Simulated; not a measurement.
Strongest site found for N on several surfaces, against ½ N2(g).

Host crystal: 3C silicon carbide, with a band gap (PBE, scalar-relativistic without spin-orbit coupling).

These are PBE (plane waves to 420 eV, PAW) values and carry that method's errors.

Counted are starts at which the adsorbate stayed whole and on top. Thin slabs; no dispersion, zero-point or thermal terms; negative values mean binding.

```csv
"surface, area an adsorbate",bonded to,E_ads (eV),shortest bond to the host (Å)
"hcp Ru (0001), 26 Å²",3 Ru,-0.92,1.93
"fcc Ag (111), 15 Å²",3 Ag,(withheld),(withheld)
"bcc Mo (110), 7 Å²",3 Mo,-0.68,1.94
"fcc Cu (111), 23 Å²",3 Cu,1.47,1.83
"bcc Mo (110), 14 Å²",3 Mo,-1.39,1.93
"3C silicon carbide (110) (C + Si on top), 54 Å²",C + 2 Si,0.72,1.44
"fcc Ag (111), 30 Å²",3 Ag,3.03,(withheld)
```

Task: What belongs in the gaps?

Result: 
- fcc Ag (111), 15 Å², E_ads (eV): 3.36
- fcc Ag (111), 15 Å², shortest bond to the host (Å): 2.04
- fcc Ag (111), 30 Å², shortest bond to the host (Å): 2.06
